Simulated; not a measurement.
# TaAs, pressure series

Base system: TaAs (space group I4_1md, No. 109; a = 3.463 Å, c = 11.735 Å).

Cell and atoms are relaxed at each pressure.

Level of theory: PBE (PAW, without spin-orbit coupling), earlier PAW set.

Two rows of this table had their results exchanged by mistake.

| pressure | volume per atom (Å³) | shortest distance (Å) | band gap |
|---|---|---|---|
| pressure −2 GPa | 17.80 | 2.632 | zero |
| pressure −1 GPa | 17.70 | 2.627 | zero |
| pressure 0.9 GPa | 17.50 | 2.617 | zero |
| pressure 2.1 GPa | 16.34 | 2.560 | zero |
| pressure 4.5 GPa | 17.17 | 2.601 | zero |
| pressure 9 GPa | 16.79 | 2.582 | zero |
| pressure 15 GPa | 17.39 | 2.612 | zero |
| pressure 22.5 GPa | 15.86 | 2.535 | zero |
| pressure 30 GPa | 15.44 | 2.514 | zero |

Which two?

The rows for pressure 2.1 GPa and pressure 15 GPa: the volume has to fall steadily with pressure, so 17.39 Å³ belongs to pressure 2.1 GPa and 16.34 Å³ to pressure 15 GPa.

With Ta present, leaving out spin-orbit coupling can change the band edges. Load acts through the strain it causes; cell and atoms are relaxed under it. No phonon test of stability was made. No other phases were tried under pressure. The final runs are not spin-polarised. Gaps under 0.05 eV, about the width of the smearing, are given as zero. TaAs is a Weyl semimetal, so at ambient pressure the missing gap is a property of the material; the Weyl points themselves need spin-orbit coupling to be described.
